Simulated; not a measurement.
# Surface energies

Each row is the mean of a relaxed slab's two faces; brackets name the reservoirs of atoms in excess. Values in J/m².

Computed with an electronic-structure code (plane waves, PAW), its PAW set soft_1, cutoff 420 eV, 500 eV for r2SCAN. The structures are at rest with PBE+D3(BJ), within the held lattices; other levels are single points on them. HSE06 runs on coarser k-point meshes, mended by the PBE difference between the two meshes. Neutral cells; Fermi-Dirac smearing of at most 0.05 eV in the solids, energies taken to zero width. The lattices are those relaxed with PBE+D3(BJ), so at other levels the solids can be strained, which adds to the spread. A dispersion term (D3(BJ), or D4 for r2SCAN) was computed beside these levels and is taken off wherever the name lacks it. Space groups of crystals are read within 0.01 Å. Nuclei at rest; no vibrational terms. The structures are the rest points that the relaxations reached, not proven lowest. Spin-orbit coupling is left out. Values are for these cell sizes. For some rows a cell is symmetric and got no random move, so less symmetric positions weren't tried. † marks rows with a model cell or a structure that isn't matched here to a measured phase.

```json
[
 {"system": "Si(100) with 2 Se, 11 atoms on 15 Å² (Se (P3₁21))", "PBE": "-0.47", "PBE+D3(BJ)": "-0.20", "r2SCAN": "-0.53", "r2SCAN+D4": "-0.42", "HSE06": "-0.59"},
 {"system": "Si(111) with 2 Br, 10 atoms on 13 Å² (Br (Cmce))", "PBE": "-1.11", "PBE+D3(BJ)": "-0.95", "r2SCAN": "-1.22", "r2SCAN+D4": "-1.14", "HSE06": "-1.27"},
 {"system": "Si(111) with 2 Br, 14 atoms on 13 Å² (Br (Cmce))", "PBE": "-1.11", "PBE+D3(BJ)": "-0.95", "r2SCAN": "-1.22", "r2SCAN+D4": "-1.14", "HSE06": "-1.27"},
 {"system": "InSe(0001), 8 atoms on 14 Å², ends Se | Se †", "PBE": "-0.02", "PBE+D3(BJ)": "0.15", "r2SCAN": "0.02", "r2SCAN+D4": "0.10", "HSE06": "[?]"},
 {"system": "Si(111) with 2 I, 10 atoms on 13 Å² (I (Cmce))", "PBE": "-0.22", "PBE+D3(BJ)": "-0.08", "r2SCAN": "-0.28", "r2SCAN+D4": "-0.21", "HSE06": "-0.36"}
]
```

Question: Complete the blanks.

Answer: 
- InSe(0001), 8 atoms on 14 Å², ends Se | Se †, HSE06: -0.01

The program is an electronic-structure code.
